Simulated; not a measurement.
Consider a 20-atom cell of (Li,Ag)NbO3 started in the LiNbO3 type structure, site fractions Li 0.500, Ag 0.500, short-range order +0.33 in the first shell of the mixed sites (0 is random, a negative value favours unlike neighbours), space group Pc at the end. Its start:

```xyz
20
Lattice="2.7078 -4.6900 0.0000 2.7113 1.5654 4.7523 -5.4640 -3.1546 4.7829" Properties=species:S:1:pos:R:3 pbc="T T T"
Li    -2.7269    -1.6119     5.4203
Ag     2.7085    -1.5386     5.8973
Ag     0.0201    -0.0128     3.5211
Li    -0.0499    -3.1179     7.7964
Nb     0.0725     0.0488     0.0064
Nb    -0.0853    -3.1834     4.7341
Nb    -2.8013    -1.6099     2.3579
Nb     2.7880    -1.5240     2.3825
O     -0.6532    -4.7566     3.7992
O      2.3388    -0.0006     3.8386
O     -1.2750    -1.9372     3.9135
O     -1.0710    -5.0142     8.5600
O     -3.7547    -2.8092     3.8819
O      1.5080    -2.7211     3.7972
O      0.9713    -4.4397     6.1754
O      1.1672    -1.1019     1.4625
O      0.3944    -1.6979     6.2896
O     -2.1719    -6.2381     6.1839
O      1.1034    -5.1511     1.4210
O     -1.6007    -3.4094     6.2581
```

Levels used, each named beside its values: PBE (plane waves to 420 eV, PAW); HSE06 (plane waves to 420 eV, PAW). Geometries and values that name no level are of the first. Spin–orbit coupling is left out; the runs are not spin-polarised; PBE gaps are too small against experiment. Its k-point mesh 4×4×3, Fermi–Dirac width 0.01 eV. HSE06 ran on meshes of its own (3×3×2); its edges and gaps are taken over the mesh and over extra points off it, mostly where PBE has its edges.

Q: Predict the alloy's volume, bond lengths and gap.

A: The volume per atom comes out as 11.98 Å³ and the Nb–O bonds is 2.030 Å on average, from 1.876 to 2.247 (24). The distance between neighbouring Ag and Nb, which are not bonded to each other, is 3.424 Å on average, from 3.368 to 3.578 (16) and that between neighbouring Li and Nb, likewise not bonded, is 3.290 Å on average, from 3.045 to 3.536 (14). The Li–O bonds is 2.248 Å on average, from 2.142 to 2.334 (12), the PBE gap over the mesh and a search of the zone is 2.19 eV and the HSE06 gap (3×3×2 mesh and extra points off it) comes out as 3.57 eV.
